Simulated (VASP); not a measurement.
TiC: transverse stress against strain

TiC (rock salt, Fm-3m, 10.178 Å³/atom and stress up to 0.10 GPa in the relaxed cell, cube axes along x, y and z) under a strain ε along a cube axis (axis z), the other axes held. PBE in VASP (plane waves, PAW), 600 eV, 18×18×18 Γ-centred mesh, Methfessel-Paxton smearing 0.10 eV; ions are relaxed, or left where forces stay under 0.02 eV/Å, within the symmetry of each cell. Stress is positive for a compressed cell.

Here s stands for strain and y for stress xx.

```csv
strain (%),stress xx (GPa)
-1.50,1.73
-1.00,1.11
-0.50,0.50
0.00,-0.10
0.50,-0.68
1.00,-1.27
1.50,-1.84
3.00,?
```

Problem. Fit y against s with a straight line, and predict the withheld value at s = 3.00.

Solution. Means: s 0, y -0.079. About the means, the sum of products is -8.3250 and the sum of squares of s is 7.0000; the slope is their ratio. Least squares gives y = -0.079 - 1.1893·s. Residuals (row less fit): 0.025, 0.000, -0.016, -0.021, -0.006, -0.002, 0.023; standard error 0.019 (degrees of freedom: 5). The slope gives the elastic constant C12 = about 120 GPa. At the withheld row, y = -0.079 - 1.1893 × 3.0 = -3.647 GPa. The calculation gives -3.49 GPa, 0.157 GPa above the prediction (3.0 % of the range of y in the table, the withheld value included). The row lies outside the fitted rows, so this is an extrapolation. From the scatter of the fitted rows alone, a prediction at this place has a standard error of 0.030 GPa, so the miss is 5.2 times that.

A polynomial of degree 2 through the 12 other runs of the series gives -3.48 there, so most of the miss is curvature that the fit leaves out. In a metal these values are sensitive to mesh and smearing; energies are taken to zero smearing, stresses follow the free energy. The runs aren't spin-polarised. Rows are the converged runs of the series near zero and its far end; series whose fitted rows scatter by over a few per cent of the range, as at a crossing or softening among them, aren't shown in this form, nor equations of state whose B0' disagrees with the runs' pressures. Most that stay on the fit to the last digits aren't either.
